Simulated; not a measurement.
BP, alloy series

Start from BP in the zinc blende structure (space group F-43m, No. 216).

```
CELL_PARAMETERS angstrom
      0.00000     2.26010     2.26010
      2.26010     0.00000     2.26010
      2.26010     2.26010     0.00000
ATOMIC_POSITIONS crystal
  P  0.75000 0.75000 0.75000
  B  0.00000 0.00000 0.00000
```

The other end (x = 1) is LiP in the zinc blende structure (space group F-43m, No. 216; a hypothetical phase, not in the database extracts checked): 20.18 Å³/atom, gap zero; this end may not be an ambient phase.

Li replaces a fraction x of B; each row is one arrangement (x, atoms in the cell, starting space group or random), fully relaxed.

Level of theory: PBEsol (PAW; 420 eV plane waves; no spin-orbit coupling).

```tsv
Li fraction x	volume per atom (Å³/atom)
0	11.545
0.25 (I-42m, 8 atoms)	12.890
0.25 (P-4m2, 8 atoms)	13.346
0.75 (P-4m2, 8 atoms)	?
1	20.184
```

Question: Fit V(x) = (1 − x) V(0) + x V(1) − b x(1 − x) with the ends held (b = 0 is Vegard's rule) to the rows shown and predict the withheld row.

Answer: Least squares on the printed values gives b = 3.13 Å³/atom, against 18.024 Å³/atom from the straight line alone (largest residual 0.228 Å³/atom); this predicts 17.438 Å³/atom, and the run gives 14.951 Å³/atom, 2.487 lower.

These are small ordered cells, not random alloys; other orderings at the same x differ. Stability against distortions was not tested. The final runs are not spin-polarised. Under x(Li) = 0.25, 8 atoms, P-4m2 and x(Li) = 0.75, 8 atoms, P-4m2 the cell changed shape so far that it is another structure.
